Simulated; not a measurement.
Phonon-limited electron mobility of Si (Fd-3m) in cm²/(V·s), PBEsol, finite-displacement electron-phonon coupling, linearised Boltzmann equation. Condition of this run: hydrostatic pressure -3 GPa (the target of the relaxation). Geometry: relaxed with this functional, without spin-orbit coupling.

| Condition | μ |
|---|---|
| 150 K | (withheld) |
| 200 K | 3500 |
| 250 K | 2070 |
| 300 K | 1350 |
| 350 K | 950 |
| 400 K | (withheld) |
| 500 K | 422 |
| 600 K | 280 |

Problem. What belongs in the gaps?

Solution. 
- 150 K, μ: 6600
- 400 K, μ: 700

Problem. What exponent p of μ ∝ T^−p fits 200 to 400 K (along x)?

Solution. p ≈ 2.3; acoustic deformation-potential scattering alone gives 1.5.

Scattering by harmonic phonons alone: no impurities, screening or carrier-carrier scattering, bands fixed at 0 K. From a coarser fine mesh the values given move by up to 5 %. The mesh was bound by memory.
